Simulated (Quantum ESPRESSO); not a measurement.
# A self-consistent single point of LiCoO2 (R-3m, 4 atoms in the cell) with Quantum ESPRESSO

Method of the run: LDA (PZ), GBRV 1.5 ultrasoft (LDA) pseudopotentials (plane waves; Quantum ESPRESSO 7.5).

The input file:

```fortran
&CONTROL
    calculation = 'scf'
    outdir = './tmp/'
    pseudo_dir = './'
    tprnfor = .true.
    tstress = .true.
/
&SYSTEM
    ibrav = 5
    celldm(1) = 9.283039194
    celldm(4) = 0.83624692188
    nat = 4
    ntyp = 3
    ecutwfc = 50
    ecutrho = 400
    occupations = 'fixed'
    nbnd = 20
/
&ELECTRONS
    conv_thr = 1.0e-11
/
ATOMIC_SPECIES
Li     6.9400  li_lda_v1.4.uspp.F.UPF
Co    58.9332  co_lda_v1.2.uspp.F.UPF
O     15.9990  o_lda_v1.2.uspp.F.UPF
ATOMIC_POSITIONS {crystal}
Li    0.000000000    0.000000000    0.000000000
Co    0.500000000    0.500000000    0.500000000
O     0.240010000    0.240010000    0.240010000
O     0.759990000    0.759990000    0.759990000
K_POINTS {automatic}
14 14 14  0 0 0
```

Output, abridged:

```
     G-vector sticks info
     --------------------
     sticks:   dense  smooth     PW     G-vecs:    dense   smooth      PW
     Sum        1493     739    261                28825    10179    2111

     bravais-lattice index     =            5
     lattice parameter (alat)  =       9.2830  a.u.
     unit-cell volume          =     214.1501 (a.u.)^3
     number of atoms/cell      =            4
     number of atomic types    =            3
     number of electrons       =        32.00
     number of Kohn-Sham states=           20
     kinetic-energy cutoff     =      50.0000  Ry
     charge density cutoff     =     400.0000  Ry
     scf convergence threshold =      1.0E-11
     mixing beta               =       0.7000
     number of iterations used =            8  plain     mixing
     Exchange-correlation= SLA  PZ   NOGX NOGC
                           (   1   1   0   0   0   0   0)

     crystal axes: (cart. coord. in units of alat)
               a(1) = (   0.286141  -0.165203   0.943839 )
               a(2) = (   0.000000   0.330407   0.943839 )
               a(3) = (  -0.286141  -0.165203   0.943839 )

     reciprocal axes: (cart. coord. in units 2 pi/alat)
               b(1) = (  1.747392 -1.008857  0.353168 )
               b(2) = (  0.000000  2.017714  0.353168 )
               b(3) = ( -1.747392 -1.008857  0.353168 )

     ./li_lda_v1.4.uspp.F.UPF
     Pseudo is Ultrasoft, Zval =  3.0
     Using radial grid of  751 points,  5 beta functions with:
     Q(r) pseudized with 10 coefficients,  rinner =    1.150   1.150   1.150

     ./co_lda_v1.2.uspp.F.UPF
     Pseudo is Ultrasoft + core correction, Zval = 17.0
     Using radial grid of  863 points,  6 beta functions with:
     Q(r) pseudized with  8 coefficients,  rinner =    1.200   1.200   1.200
                                                       1.200   1.200

     ./o_lda_v1.2.uspp.F.UPF
     Pseudo is Ultrasoft + core correction, Zval =  6.0
     Using radial grid of  737 points,  5 beta functions with:
     Q(r) pseudized with  8 coefficients,  rinner =    0.900   0.900   0.900
                                                       0.900   0.900

     atomic species   valence    mass     pseudopotential
     Li                3.00     6.94000     Li( 1.00)
     Co               17.00    58.93320     Co( 1.00)
     O                 6.00    15.99900     O ( 1.00)

     12 Sym. Ops., with inversion, found

   Cartesian axes

     site n.     atom                  positions (alat units)
         1        Li     tau(   1) = (   0.0000000   0.0000000   0.0000000  )
         2        Co     tau(   2) = (   0.0000000  -0.0000000   1.4157579  )
         3        O      tau(   3) = (   0.0000000  -0.0000000   0.6795921  )
         4        O      tau(   4) = (   0.0000000  -0.0000000   2.1519237  )

     number of k points=   288

     Number of k-points >= 100: set verbosity='high' to print them.

     Dense  grid:    28825 G-vectors     FFT dimensions: (  60,  60,  60)

     Smooth grid:    10179 G-vectors     FFT dimensions: (  45,  45,  45)

     Initial potential from superposition of free atoms

     starting charge      30.5492, renormalised to      32.0000

     Self-consistent Calculation

     iteration #  1     ecut=    50.00 Ry     beta= 0.70
     Davidson diagonalization with overlap
     ethr =  1.00E-02,  avg # of iterations =  3.0

     total energy              =    -363.22738247 Ry
     estimated scf accuracy    <      18.66408779 Ry

     iteration #  2     ecut=    50.00 Ry     beta= 0.70
     Davidson diagonalization with overlap
     ethr =  1.00E-02,  avg # of iterations =  3.4

     total energy              =    -372.86744611 Ry
     estimated scf accuracy    <      78.04265768 Ry

     iteration #  3     ecut=    50.00 Ry     beta= 0.70
     Davidson diagonalization with overlap
     ethr =  1.00E-02,  avg # of iterations =  3.0

     total energy              =    -376.62732231 Ry
     estimated scf accuracy    <      11.02959110 Ry

   [... 10 blocks of this kind left out ...]

     iteration # 14     ecut=    50.00 Ry     beta= 0.70
     Davidson diagonalization with overlap
     ethr =  7.89E-12,  avg # of iterations =  2.6

     total energy              =    -377.39416583 Ry
     estimated scf accuracy    <          1.2E-10 Ry

     iteration # 15     ecut=    50.00 Ry     beta= 0.70
     Davidson diagonalization with overlap
     ethr =  3.89E-13,  avg # of iterations =  2.7

     End of self-consistent calculation

     Number of k-points >= 100: set verbosity='high' to print the bands.

     highest occupied, lowest unoccupied level (ev):    10.6761   11.7031

!    total energy              =    -377.39416583 Ry
     estimated scf accuracy    <          3.9E-12 Ry

     The total energy is the sum of the following terms:
     one-electron contribution =    -260.30583808 Ry
     hartree contribution      =     145.96706092 Ry
     xc contribution           =     -49.93215627 Ry
     ewald contribution        =    -213.12323240 Ry

     convergence has been achieved in  15 iterations

     Forces acting on atoms (cartesian axes, Ry/au):

     atom    1 type  1   force =     0.00000000    0.00000000    0.00000000
     atom    2 type  2   force =     0.00000000    0.00000000    0.00000000
     atom    3 type  3   force =     0.00000000   -0.00000000   -0.02305301
     atom    4 type  3   force =     0.00000000    0.00000000    0.02305301

     Total force =     0.032602     Total SCF correction =     0.000003

          total   stress  (Ry/bohr**3)                   (kbar)     P=      -99.99
  -0.00064697   0.00000000  -0.00000000          -95.17        0.00       -0.00
   0.00000000  -0.00064697  -0.00000000            0.00      -95.17       -0.00
  -0.00000000  -0.00000000  -0.00074531           -0.00       -0.00     -109.64

   JOB DONE.
```

The run converged in 15 iterations.

The starting cell comes from a database of computed structures (which also holds hypothetical and non-ambient phases and stackings), without a prior relaxation at this level. With a pressure of about -10 GPa the cell is away from its equilibrium volume at this level.

Cost on one core of a shared machine: roughly 4 min.
